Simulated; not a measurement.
Start of a relaxation of bcc Mo (1 1 0) on Si0.875Ge0.125, ordered (0 0 1), B on 2 of 4 substrate sites at each interface (film strained to the substrate, started from cuts of the bulks and a machine-learned relaxation), prepared with a machine-learned potential:

```
CELL_PARAMETERS angstrom
      7.77866     0.00000     0.07446
      0.00000     7.77866     0.16937
      0.25741     2.52886    22.47434
ATOMIC_POSITIONS crystal
  B  0.44184 0.48434 0.04413
  B  0.04448 0.95982 0.04315
  Si 0.44172 0.99727 0.06621
  Si 0.01907 0.51544 0.06145
  Ge 0.51798 0.40037 0.26992
  Ge 0.00900 0.90429 0.27056
  Si 0.51736 0.90967 0.27181
  Si 0.01302 0.40515 0.27142
  Si 0.52529 0.27045 0.09819
  Si 0.01133 0.76529 0.10893
  Si 0.60873 0.70503 0.06212
  Si 0.05532 0.20502 0.06991
  Si 0.79551 0.21092 0.14004
  Si 0.28827 0.70382 0.15182
  Si 0.26120 0.19941 0.14850
  Si 0.74825 0.69908 0.15352
  Si 0.76097 0.93941 0.20649
  Si 0.26228 0.42714 0.20893
  Si 0.27392 0.93019 0.21064
  Si 0.77771 0.42277 0.20776
  B  0.44960 0.31927 0.49653
  B  0.05879 0.78813 0.49429
  Si 0.44363 0.05123 0.48111
  Si 0.97949 0.53983 0.46764
  Si 0.51654 0.12811 0.33469
  Si 0.00824 0.62694 0.33301
  Si 0.51675 0.63202 0.33197
  Si 0.00116 0.13406 0.33266
  Si 0.76062 0.10563 0.40201
  Si 0.26580 0.59310 0.39217
  Si 0.25055 0.10465 0.38841
  Si 0.75343 0.60693 0.39597
  Si 0.79967 0.82888 0.46313
  Si 0.20923 0.31431 0.45465
  Si 0.28406 0.82598 0.44790
  Si 0.71243 0.32928 0.46583
  Mo 0.92219 0.97856 0.55369
  Mo 0.60122 0.11089 0.56719
  Mo 0.91445 0.64219 0.56808
  Mo 0.57614 0.77749 0.54893
  Mo 0.93086 0.31091 0.55392
  Mo 0.24916 0.86458 0.56165
  Mo 0.58975 0.44456 0.56416
  Mo 0.26298 0.54770 0.52316
  Mo 0.25964 0.19915 0.56455
  Mo 0.75834 0.16728 0.66541
  Mo 0.41664 0.27386 0.66800
  Mo 0.74210 0.83341 0.66247
  Mo 0.41721 0.93812 0.66545
  Mo 0.74436 0.49847 0.66528
  Mo 0.07892 0.05612 0.66410
  Mo 0.40505 0.61019 0.65697
  Mo 0.07426 0.72641 0.66850
  Mo 0.09251 0.39641 0.65740
  Mo 0.57311 0.34784 0.76745
  Mo 0.23864 0.46101 0.76653
  Mo 0.57342 0.01257 0.76981
  Mo 0.23930 0.12587 0.76896
  Mo 0.57268 0.68194 0.76672
  Mo 0.91275 0.23994 0.76700
  Mo 0.24121 0.79245 0.76942
  Mo 0.90713 0.90398 0.76909
  Mo 0.90854 0.56915 0.76889
  Mo 0.39695 0.52609 0.86768
  Mo 0.06764 0.64092 0.87701
  Mo 0.39756 0.19898 0.87420
  Mo 0.06956 0.31003 0.87357
  Mo 0.39055 0.86372 0.87463
  Mo 0.73116 0.41399 0.87009
  Mo 0.06327 0.97398 0.87342
  Mo 0.73377 0.08755 0.87182
  Mo 0.74444 0.75367 0.87042
  Mo 0.27331 0.73157 0.03950
  Mo 0.90405 0.78623 0.99009
  Mo 0.22396 0.40737 0.98261
  Mo 0.86559 0.46004 0.97154
  Mo 0.23130 0.05856 0.97570
  Mo 0.55100 0.61298 0.95991
  Mo 0.89562 0.13994 0.97443
  Mo 0.54398 0.26693 0.98545
  Mo 0.58048 0.93748 0.97030
```

Computed with PBE (plane waves to 420 eV, PAW). Spin–orbit coupling is left out; the runs are not spin-polarised. Its k-point mesh 4×4×1, Fermi–Dirac width 0.05 eV.

Held fixed: cell quantities a, b, gamma; free forces relaxed under 0.04 eV/Å.

Question: What does it relax into, and how much energy is released?

Answer: The energy falls by 2.354 eV, and the end has space group P1.

```
CELL_PARAMETERS angstrom
      7.77901     0.00152     0.00273
      0.00004     7.77884     0.16052
      0.04927     2.50021    22.61976
ATOMIC_POSITIONS crystal
  B  0.46356 0.48199 0.04138
  B  0.05036 0.98139 0.04103
  Si 0.44721 0.01125 0.05561
  Si 0.06410 0.51749 0.05556
  Ge 0.50151 0.41255 0.26987
  Ge 0.99772 0.90681 0.27022
  Si 0.49893 0.91569 0.27355
  Si 0.99925 0.42332 0.27339
  Si 0.49801 0.26414 0.09858
  Si 0.00402 0.77640 0.10036
  Si 0.60691 0.71089 0.06163
  Si 0.99405 0.20798 0.08030
  Si 0.76047 0.21000 0.15010
  Si 0.27330 0.71554 0.14852
  Si 0.23448 0.21361 0.15070
  Si 0.74745 0.70632 0.15175
  Si 0.73940 0.93679 0.20981
  Si 0.24128 0.44475 0.20942
  Si 0.25700 0.93898 0.20968
  Si 0.76104 0.43596 0.21040
  B  0.47743 0.26482 0.49558
  B  0.02923 0.79860 0.49737
  Si 0.46638 0.99781 0.48428
  Si 0.96250 0.53630 0.47479
  Si 0.50011 0.13944 0.33395
  Si 0.00290 0.63736 0.33820
  Si 0.50562 0.64113 0.33359
  Si 0.97359 0.14611 0.32835
  Si 0.74189 0.11001 0.39933
  Si 0.26378 0.60573 0.39702
  Si 0.22829 0.12234 0.38088
  Si 0.75057 0.61835 0.39833
  Si 0.76516 0.83566 0.46778
  Si 0.26050 0.31493 0.45092
  Si 0.22861 0.85900 0.44546
  Si 0.72760 0.32249 0.46727
  Mo 0.91628 0.97732 0.56556
  Mo 0.59045 0.08621 0.57466
  Mo 0.90991 0.64155 0.57331
  Mo 0.58248 0.75151 0.56423
  Mo 0.91908 0.30969 0.56352
  Mo 0.24401 0.85565 0.56372
  Mo 0.58264 0.42386 0.56613
  Mo 0.24467 0.54431 0.52277
  Mo 0.25395 0.19742 0.56491
  Mo 0.75284 0.16131 0.66832
  Mo 0.41177 0.27433 0.66521
  Mo 0.74915 0.82500 0.66894
  Mo 0.41579 0.93689 0.66765
  Mo 0.74635 0.49054 0.66838
  Mo 0.08187 0.04973 0.66516
  Mo 0.41262 0.60488 0.66512
  Mo 0.08539 0.71493 0.66766
  Mo 0.08476 0.38402 0.66628
  Mo 0.58114 0.34413 0.76845
  Mo 0.24893 0.45398 0.76740
  Mo 0.57914 0.01112 0.76800
  Mo 0.24823 0.12096 0.76771
  Mo 0.57970 0.67665 0.76749
  Mo 0.91789 0.23047 0.76816
  Mo 0.24743 0.78773 0.76889
  Mo 0.91636 0.89861 0.76822
  Mo 0.91686 0.56475 0.76832
  Mo 0.40966 0.52700 0.86929
  Mo 0.07926 0.63768 0.87023
  Mo 0.41599 0.19407 0.86991
  Mo 0.08026 0.30518 0.86916
  Mo 0.41162 0.86033 0.86961
  Mo 0.74336 0.41482 0.86736
  Mo 0.08258 0.96909 0.87102
  Mo 0.75023 0.08143 0.86959
  Mo 0.75152 0.74939 0.86718
  Mo 0.29246 0.73982 0.03624
  Mo 0.92514 0.81141 0.97729
  Mo 0.25158 0.40323 0.97144
  Mo 0.90501 0.47781 0.96601
  Mo 0.24606 0.05358 0.96607
  Mo 0.58693 0.60580 0.96262
  Mo 0.91091 0.15339 0.96898
  Mo 0.57074 0.26694 0.97610
  Mo 0.59278 0.93389 0.96544
```
